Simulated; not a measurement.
**Pressure series in As**

Take As in the A7 type structure (space group R-3m, No. 166; a = 3.746 Å, c = 9.754 Å (hexagonal axes); layered) as the base.

Cell and atoms are relaxed at each pressure.

Method: PBEsol-D3(BJ), PAW, 420 eV (scalar-relativistic without spin-orbit coupling), earlier PAW set.

```tsv
case	density	c/a ratio
base	6.30 g/cm³	2.604
pressure −2 GPa	6.08 g/cm³	2.644
pressure −1 GPa	6.20 g/cm³	2.621
pressure 0.3 GPa	6.33 g/cm³	2.599
pressure 0.7 GPa	6.37 g/cm³	2.593
pressure 1.5 GPa	6.44 g/cm³	2.581
pressure 3 GPa	6.57 g/cm³	2.562
pressure 5 GPa	___	___
pressure 7.5 GPa	6.90 g/cm³	2.522
pressure 10 GPa	7.07 g/cm³	2.508
```

Problem. Some entries are withheld; estimate them.

Solution. 
- pressure 5 GPa, density: 6.72 g/cm³
- pressure 5 GPa, c/a ratio: 2.541

Load acts through the strain it causes; cell and atoms are relaxed under it. Whether these cells are dynamically stable was not tested. No other phases were tried under pressure.
